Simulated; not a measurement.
W, response to strain

The reference is W in the bcc (W type) structure (space group Im-3m, No. 229; relaxed with 0.1 eV smearing).

```
CELL_PARAMETERS angstrom
     -1.59190     1.59190     1.59190
      1.59190    -1.59190     1.59190
      1.59190     1.59190    -1.59190
ATOMIC_POSITIONS crystal
  W  0.00000 0.00000 0.00000
```

Cartesian axes are those of the cell as printed.

Strains are applied to the cell and any free atomic positions relax; under biaxial strain the out-of-plane vector relaxes too.

Level of theory: plane-wave PAW DFT at the PBE level (unnamed code 420 eV), spin-orbit coupling left out.

Notes on the quantities. energy relative to the base: free energy F; pressure: mean of the normal stresses, compression positive.

| change | space group | energy relative to the base | shortest interatomic distance | pressure |
|---|---|---|---|---|
| base | Im-3m (No. 229) | 0 meV/atom | 2.757 Å | 0.0 GPa |
| biaxial strain −0.99 %, plane normal [001], relaxed out of plane | I4/mmm (No. 139) | +5.5 meV/atom | 2.747 Å | 3.7 GPa |
| biaxial strain −0.57 %, plane normal [110], relaxed out of plane | Fmmm (No. 69) | +1.8 meV/atom | 2.742 Å | 2.1 GPa |
| biaxial strain +0.14 %, plane normal [110], relaxed out of plane | Fmmm (No. 69) | +0.1 meV/atom | 2.756 Å | [?] |
| biaxial strain +0.31 %, plane normal [110], relaxed out of plane | Fmmm (No. 69) | +0.5 meV/atom | 2.755 Å | -1.1 GPa |
| biaxial strain −3.36 %, plane normal [111], relaxed out of plane | R-3m (No. 166) | +63 meV/atom | 2.686 Å | 12.7 GPa |
| isotropic strain −3.46 % | Im-3m (No. 229) | +184 meV/atom | 2.662 Å | 39.8 GPa |
| isotropic strain +2.55 % | Im-3m (No. 229) | +82 meV/atom | 2.828 Å | -19.5 GPa |
| uniaxial strain ε_xx = −0.73 % | I4/mmm (No. 139) | +1.4 meV/atom | 2.751 Å | 2.3 GPa |
| uniaxial strain ε_zz = +0.76 % | I4/mmm (No. 139) | +1.5 meV/atom | 2.764 Å | -2.2 GPa |

Q: Fill in the withheld entries from the trend.

A: 
- biaxial strain +0.14 %, plane normal [110], relaxed out of plane, pressure: -0.5 GPa

Stability against distortions was not tested. The final runs are not spin-polarised.
